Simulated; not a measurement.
Zinc-blende AlN (a metastable phase; the stable one is wurtzite) held on (001) BP takes an in-plane strain of +3.30 % and relaxes by -3.79 % along the normal; a/√2 of the free crystal is 3.113 Å.

These are PBE (plane waves to 420 eV, PAW) values and carry that method's errors. No spin–orbit coupling. Its k-point mesh 10×10×7, Fermi–Dirac width 0.01 eV.

Q: Find the Poisson ratio that this response implies and the critical thickness by Matthews and Blakeslee for 60° dislocations in a single layer, h = b (1 − ν/4) [ln(h/b) + 1] / [4π f (1 + ν)].

A: ε⊥/ε∥ = −2ν/(1 − ν) gives ν = 0.36 (an average over this finite strain, with about 0.1 % of mesh error in the strains). With b = a/√2 = 3.11 Å and f = 0.0330, iteration ends at h ≈ 12 Å. The formula is an equilibrium bound; grown layers often stay strained beyond it.
